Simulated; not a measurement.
## MgS: strain along the normal

MgS (rock salt, Fm-3m, 17.394 Å³/atom at rest) under an equal strain ε in the (001) plane with the normal axis free, as in a coherent film. PBEsol in a plane-wave DFT program (PAW, default set), 420 eV, 11×11×11 Γ-centred mesh, Fermi-Dirac smearing 0.05 eV; ions are relaxed within the symmetry of each cell.

Here s stands for strain and y for normal strain.

| strain (%) | normal strain (%) |
|---|---|
| -3.00 | ? |
| -1.50 | 0.82 |
| -1.00 | 0.55 |
| -0.50 | 0.27 |
| 0.00 | 0.00 |
| 0.50 | -0.27 |
| 1.00 | -0.53 |
| 1.50 | -0.78 |

**Question.** Using a straight line, estimate the missing y at s = -3.00 from the other rows, showing the fit.

**Answer.** Means: s 0, y 0.009. About the means, the sum of products is -3.7500 and the sum of squares of s is 7.0000; the slope is their ratio. Least squares gives y = 0.009 - 0.5357·s. Residuals (row less fit): 0.007, 0.005, -0.007, -0.009, -0.011, -0.003, 0.015; standard error 0.011 (degrees of freedom: 5). The slope, -0.54 ± 0.00, is the elastic response of the normal axis, −2C12/C11 for this plane. At the withheld row, y = 0.009 - 0.5357 × (-3.0) = 1.616%. The calculation gives 1.69%, 0.074% above the prediction (3.0 % of the range of y in the table). The row lies outside the fitted rows, so this is an extrapolation. From the scatter of the fitted rows alone, a prediction at this place has a standard error of 0.016%, so the miss is 4.6 times that.

One order more, fitted to all 13 runs of the series, follows each within 0.01, so the miss is the next term of a smooth law. Rows are the converged runs of the series near zero and its far end; series whose fitted rows scatter by over a few per cent of the range, as at a crossing or softening among them, aren't shown in this form. Most that stay on the fit to the last digits aren't either.
